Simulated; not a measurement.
For MgTe (model structure, started from the NiAs type, P6₃/mmc, No. 194, 4 atoms in the cell), PBE (plane waves, PAW) gives:

- equilibrium lattice constant a = 4.232 Å
- c axis length = 6.882 Å

Task: What does PBE-D3(BJ) (plane waves, PAW) give for the same quantities?

Result: 
- lattice constant a: 4.158 Å (decreases by 1.7 %)
- lattice parameter c: 6.780 Å (shrinks by 1.5 %)

Changes are worked out from the printed values.

Unless a cell is named, each level is at its own relaxed cell (PBE 26.69, PBE-D3(BJ) 25.38 Å³/atom).

The program's density-functional and Hartree–Fock values are scalar-relativistic unless marked +SOC, with PAW data made under PBE.

A model structure was made by putting elements into a prototype or built by hand; it is no filed structure, need not be a known phase, and can be a saddle point held by its symmetry.
